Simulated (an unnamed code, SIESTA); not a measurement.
An unnamed-code input for a self-consistent single point of TiS2 (P-3m1, 3 atoms in the cell) (DFT, PBE, plane waves, default PAW files):

Unnamed-code input:
```yaml
# TiS2
crystal:
  lattice:
    - [1.669877, -2.892312, 0.000000]
    - [1.669877, 2.892312, 0.000000]
    - [0.000000, 0.000000, 5.582580]
  atoms:
    - { symbol: Ti, position: [0.000000, 0.000000, 0.000000] }
    - { symbol: S, position: [0.333333, 0.666667, 0.250000] }
    - { symbol: S, position: [0.666667, 0.333333, 0.750000] }
basis:
  ecutwfc: 420.0
kpoints:
  mp_grid: { grid: [11, 11, 6] }
hamiltonian:
  xc: pbe
  pseudopotentials: { kind: paw }
scf:
  occupations: { method: fermi_dirac, width: 0.1 }
output:
  forces: true
  eigenvalues: true
  stress: true
```

### Question
Translate this input to SIESTA.

### Answer
One input that does it (others would too):

```
# files in the folder: Ti.psml S.psml (PseudoDojo PBE standard)
SystemName  TiS2
SystemLabel tis2

NumberOfAtoms                3
NumberOfSpecies              2
%block ChemicalSpeciesLabel
  1 22 Ti
  2 16 S
%endblock ChemicalSpeciesLabel
LatticeConstant              1.0 Ang
%block LatticeVectors
     1.669877000   -2.892312000    0.000000000
     1.669877000    2.892312000    0.000000000
     0.000000000    0.000000000    5.582580000
%endblock LatticeVectors
AtomicCoordinatesFormat      ScaledCartesian
%block AtomicCoordinatesAndAtomicSpecies
     0.000000000    0.000000000    0.000000000  1
     1.669877000    0.964104019    1.395645000  2
     1.669877000   -0.964104019    4.186935000  2
%endblock AtomicCoordinatesAndAtomicSpecies

XC.functional                GGA
XC.authors                   PBE
PAO.BasisSize                DZP
PAO.EnergyShift              0.005 Ry
MeshCutoff                   350 Ry
%block kgrid.MonkhorstPack
   11   0   0  0.0
    0  11   0  0.0
    0   0   6  0.0
%endblock kgrid.MonkhorstPack
OccupationFunction           FD
ElectronicTemperature        1160.45 K

MaxSCFIterations             150
SCF.Mixer.Method             Broyden
SCF.Mixer.Weight             0.2
SCF.Mixer.History            6
SCF.DM.Tolerance             1.0E-05
Diag.ParallelOverK           true
WriteForces                  true
```

Basis, cutoffs, solver keys and any potentials are the target program's own. This input uses DFT, GGA PBE, numerical atomic orbitals DZP, PseudoDojo PBE standard norm-conserving potentials (rewritten from UPF to PSML).

The starting cell has typed, rounded lattice constants, without a prior relaxation at this level. Its lattice was rescaled by a random factor within 2.5 % of one.
